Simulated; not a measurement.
The parent structure is CdGeAs₂ in the chalcopyrite structure (space group I-42d, No. 122; a = 6.048 Å, c = 11.491 Å).

Structures relaxed with the program, PBE, PAW, cutoff 420 eV, spin-orbit coupling left out, earlier PAW set.

Base:

Simulated powder pattern, Cu Kα1, λ = 1.54056 Å (kinematic, ideal powder, no thermal factors, no anomalous dispersion; the 8 strongest lines at most, above 2 %, up to 2θ = 90°):

| 2θ (°) | I/Imax (%) | hkl |
|---|---|---|
| 25.95 | 100 | (112) |
| 42.23 | 25 | (220) |
| 43.41 | 48 | (204) |
| 50.24 | 31 | (312) |
| 52.30 | 14 | (116) |
| 61.26 | 7.8 | (400) |
| 69.39 | 11 | (316) |
| 78.03 | 15 | (424) |

It is then changed as follows: every Ge is replaced by Ga; the structure is relaxed again.

Task: Where do the lines fall after the change?

Result: 
Simulated powder pattern, Cu Kα1, λ = 1.54056 Å (kinematic, ideal powder, no thermal factors, no anomalous dispersion; the 8 strongest lines at most, above 2 %, up to 2θ = 90°):

| 2θ (°) | d (Å) | I/Imax (%) | hkl |
|---|---|---|---|
| 25.99 | 3.425 | 100 | (112) |
| 42.33 | 2.133 | 25 | (220) |
| 43.46 | 2.080 | 48 | (204) |
| 50.35 | 1.811 | 31 | (312) |
| 52.32 | 1.747 | 14 | (116) |
| 61.41 | 1.509 | 7.9 | (400) |
| 69.48 | 1.352 | 11 | (316) |
| 78.21 | 1.221 | 15 | (424) |

The indices refer to each structure's own conventional cell; one index is shown for lines that coincide.

Stability against distortions was not tested. As relaxed here, CdGaAs2 is a hypothetical phase, not in the database extracts checked. All final runs are without spin polarisation.
